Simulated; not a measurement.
Functionals compared on N on monolayer 1H WS2, one in a 3x3 cell, started at the site 'top S', in the program (plane waves, PAW). The structure was relaxed with PBE; the other rows are single points on it, each with its references at the same level. Cutoff 420 eV (500 eV for r2SCAN). The points keep PBE's geometry, so the relaxation of a polaron and the settling of charge on one site are left out.

Host crystal: monolayer 1H WS2, with a band gap (PBE, scalar-relativistic without spin-orbit coupling).

Set-up: 28 atoms; mesh 2x2x1; 0.01 eV smearing; dipole correction on; 1 atoms held, the rest relaxed; held to the part of the start's symmetry that mesh and held atoms allow; spin-polarised, ending with about 1.0 μB a cell; orders that need a larger cell were not tried, no spin-orbit, no U, no dispersion correction. At the end it is bonded to S. In PBE it is, or lies within 0.03 eV of, the lowest of the starts that converged. These notes are the PBE run's. r2SCAN: The program's check for a lower electronic state was not made. Adsorption energies are against ½ N2(g). A negative adsorption energy means that the adsorbate is more stable on the surface than in its reference.

```
functional  adsorption energy (eV)  magnetic moment of the cell (μB)  rough cost of the single point
----------  ----------------------  --------------------------------  ------------------------------
PBE                           3.99                              1.00                               –
RPBE                          4.10                              1.00   around 3 core-minutes (rough)
r2SCAN                        3.96                              1.00          roughly 5 core-minutes
```

The program is a code for electronic structure.
